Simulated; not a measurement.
# How far PBE and r2SCAN part for WC, uniaxial stress, 5 GPa tension along x

Take WC (space group P-6m2, No. 187; a = 2.923 Å, c = 2.846 Å; relaxed with 0.1 eV smearing) as the base. Axes: x lies along a and z along c of the hexagonal cell.

(Cell as relaxed with PBE.)

Levels (PAW, earlier PAW set): PBE (420 eV, spin-orbit coupling left out); r2SCAN (500 eV, without spin-orbit coupling).

Each level relaxes its own structure.

| base | PBE | r2SCAN |
|---|---|---|
| volume per atom | 10.53 Å³ | 10.42 Å³ |
| lattice parameter a | 2.923 Å | 2.913 Å |
| band gap | zero | zero |

Now apply this change: uniaxial stress, 5 GPa tension along x, with the cell and atoms free to relax against it.

| quantity | PBE | r2SCAN |
|---|---|---|
| mean lateral Poisson ratio | 0.21 | (withheld) |
| volume per atom | 10.58 Å³ | (withheld) |
| secant Young's modulus along x | 590 GPa | (withheld) |

Task: Predict the r2SCAN column.

Result: 
- mean lateral Poisson ratio, r2SCAN: 0.21
- volume per atom, r2SCAN: 10.47 Å³
- secant Young's modulus along x, r2SCAN: 630 GPa

PBE's volume per atom lies 0.11 Å³ above r2SCAN's (1.0 %); PBE's secant Young's modulus along x lies 35.0 GPa below r2SCAN's; the two agree on the mean lateral Poisson ratio. Neither level is exact; r2SCAN is the comparison here, not a measurement.

Load acts through the strain it causes; cell and atoms are relaxed under it. Stability under load was not tested beyond the relaxation. The final runs are not spin-polarised.
